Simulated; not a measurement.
# CsPbCl3: element substitutions

The reference is CsPbCl$_{3}$ in the cubic perovskite structure (space group Pm-3m, No. 221).

```
CELL_PARAMETERS angstrom
      5.73565     0.00000     0.00000
      0.00000     5.73565     0.00000
      0.00000     0.00000     5.73565
ATOMIC_POSITIONS crystal
  Cs 0.00000 0.00000 0.00000
  Pb 0.50000 0.50000 0.50000
  Cl 0.00000 0.50000 0.50000
  Cl 0.50000 0.50000 0.00000
  Cl 0.50000 0.00000 0.50000
```

Each row replaces one element on all its sites; only the cubic cell length is relaxed, as the Pm-3m symmetry is kept and holds all atoms on their ideal sites (H or La at the centre of the Cs cage).

All numbers come from PBE/PAW, no SOC, earlier PAW set.

```
change   shortest interatomic distance     density
-------  -----------------------------  ----------
base                           2.868 Å  3.93 g/cm³
Pb → Si                        2.611 Å  (withheld)
Cs → H                      (withheld)  3.29 g/cm³
Cs → La                     (withheld)  (withheld)
```

Task: What belongs in the blanks?

Result: 
- Pb → Si, density: 3.12 g/cm³
- Cs → H, shortest interatomic distance: 2.708 Å
- Cs → La, shortest interatomic distance: 2.813 Å
- Cs → La, density: 4.22 g/cm³

PbHCl3 and LaPbCl3 were run as ferromagnets in the five-atom cell; other magnetic orders were not ruled out. No phonon test of stability was made. As relaxed here, CsSiCl3, PbHCl3 and LaPbCl3 are hypothetical phases, not in the database extracts checked. Spin-polarised in the final run: PbHCl3 and LaPbCl3; the other runs are not. Many cubic perovskites are stable only at high temperature; tilts and polar distortions were not tested. This is not the structure that CsPbCl3 has at room temperature and ambient pressure.
